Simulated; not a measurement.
**Sensitivity of a calculation on a (001) slab of WSi2 (cut from a parent of space group no. 139; 12 atoms in the cell) to its settings**

```
WSi2
1.0
    3.17790     0.00000     0.00000
    0.00000     3.17790     0.00000
    0.00000     0.00000    30.36800
Si W
8 4
Direct
  0.50000   0.50000   0.26343
  0.00000   0.00000   0.30727
  0.00000   0.00000   0.39235
  0.50000   0.50000   0.43619
  0.50000   0.50000   0.52127
  0.00000   0.00000   0.56510
  0.00000   0.00000   0.65019
  0.50000   0.50000   0.69402
  0.00000   0.00000   0.47873
  0.50000   0.50000   0.34981
  0.00000   0.00000   0.73657
  0.50000   0.50000   0.60765
```

Base run A: PBE, PAW files, self-consistent single point.

Its settings: kpoints.mp_grid.grid = 7 7 1; hamiltonian.xc = pbe; hamiltonian.pseudopotentials = {kind: paw} (the program's default PAW files); scf.occupations.method = methfessel_paxton; scf.occupations.width = 0.272 eV; efield.axis = 3; efield.dipole_correction = true.

The starting cell has typed, rounded lattice constants, without a prior relaxation at this level. The slab is cut from that crystal, and its faces are unrelaxed. Its lattice was rescaled in the plane by a random factor within 2.5 % of one. Spin-orbit coupling is off. Spin polarisation is off. In the base run, forces exceed 1 eV/Å.

ΔF is the free energy per atom less that of run A. A dash stands where there is no value to compare (another energy zero or no entropy term, no result, no spin, no clean gap, or a mesh too coarse for one). Absolute energies have different zeros for different potentials, functionals, Hubbard and dispersion terms and are not compared across them.

Run A gave: largest force (eV/Å) 1.358; k-points 10.

Runs:
- B: kpoints.mp_grid.grid: 7 7 1 → 4 4 1; kpoints.mp_grid.shift: default → 0.5 0.5 0
- C: kpoints.mp_grid.grid: 7 7 1 → 5 5 1; scf.occupations.width: 0.272 eV → 0.3 eV
- D: vacuum of 12 angstrom (first run: 16 Å); efield.axis: 3 → default; efield.dipole_correction: true → default
- E: kpoints.mp_grid.grid: 7 7 1 → 10 10 1
- F: hamiltonian.dispersion: default → d3bjatm [PBE-D3BJ-ATM]
- G: scf.convergence.dr2_threshold: default (1e-07 eV) → 1e-05 eV
- H: basis.precision: default → f64
- I: crystal.periodic: default → 1 1 0
- J: scf.mixing.preconditioner: default (the program chose LDOS) → kerker; scf.mixing.q_tf: default → 3

Task: What does run E change against A?

Result: The free energy falls by 1.3 meV/atom and the largest force goes from 1.358 to 1.418 eV/Å.

| run | ΔF (meV/atom) | largest force (eV/Å) | k-points |
|---|---|---|---|
| A | 0.00 | 1.358 | 10 |
| B | -4.7 | 0.923 | 3 |
| C | -4.3 | 1.413 | 6 |
| D | -0.15 | 1.358 | 10 |
| E | -1.33 | 1.418 | 21 |
| F | – | 1.520 | 10 |
| G | 0.00 | 1.358 | 10 |
| H | 0.00 | 1.358 | 10 |
| I | 0.00 | 1.357 | 10 |
| J | 0.00 | 1.357 | 10 |

Keys are those of the program.
